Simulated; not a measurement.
A geometry from early in the relaxation of a constructed model of the (111)B surface of zinc-blende AlSb, from a spin-polarised start, Sb-terminated, 2x2 Al adatom at T1 (bottom of the slab: 3 H on 4 bottom sites).

Host crystal: zinc-blende AlSb, with a band gap (PBE, scalar-relativistic without spin-orbit coupling).

```
CELL_PARAMETERS angstrom
      8.80333     0.00000     0.00000
     -4.40166     7.62391     0.00000
      0.00000     0.00000    32.00000
ATOMIC_POSITIONS crystal
  Al 0.33015 0.16985 0.29840
  Al 0.83971 0.16985 0.29840
  Al 0.33015 0.66030 0.29840
  Al 0.83333 0.66667 0.31213
  Sb 0.16667 0.33333 0.32915
  Sb 0.66282 0.32564 0.32770
  Sb 0.17436 0.83718 0.32770
  Sb 0.66282 0.83718 0.32770
  Al 0.16667 0.33333 0.41231
  Al 0.66667 0.33333 0.41231
  Al 0.16667 0.83333 0.41231
  Al 0.66667 0.83333 0.41231
  Sb 0.00000 0.00000 0.44038
  Sb 0.50000 0.00000 0.44038
  Sb 0.00000 0.50000 0.44038
  Sb 0.50000 0.50000 0.44038
  Al 0.99967 0.99933 0.52459
  Al 0.50000 0.00000 0.52511
  Al 0.99967 0.50033 0.52459
  Al 0.50067 0.50033 0.52459
  Sb 0.33312 0.16688 0.55233
  Sb 0.83376 0.16688 0.55233
  Sb 0.33312 0.66624 0.55233
  Sb 0.83333 0.66667 0.55272
  Al 0.33638 0.16362 0.63725
  Al 0.82724 0.16362 0.63725
  Al 0.33638 0.67276 0.63725
  Al 0.83333 0.66667 0.63794
  Sb 0.16667 0.33333 0.66333
  Sb 0.66707 0.33415 0.66581
  Sb 0.16585 0.83293 0.66581
  Sb 0.66707 0.83293 0.66581
  H  0.33265 0.16735 0.24872
  H  0.83470 0.16735 0.24872
  H  0.33265 0.66530 0.24872
  Al 0.16667 0.33333 0.74956
```

Set-up: 36 atoms, 16.0 Å thick at the start with caps and adatoms; mesh 3x3x1; 0.025 eV smearing; dipole correction on; one frame; symmetry of the start imposed; spin-polarised from one start with parallel moments (other orders not tried), no spin-orbit, no U.

Which of the free atoms feel forces over three tenths of the largest with PBE, and what are they? Held atoms (counted from 1): 9, 10, 11, 12, 13, 14, 15, 16.



```tsv
atom	Fx (eV/Å)	Fy	Fz
Al4	0.00	0.00	0.40
```
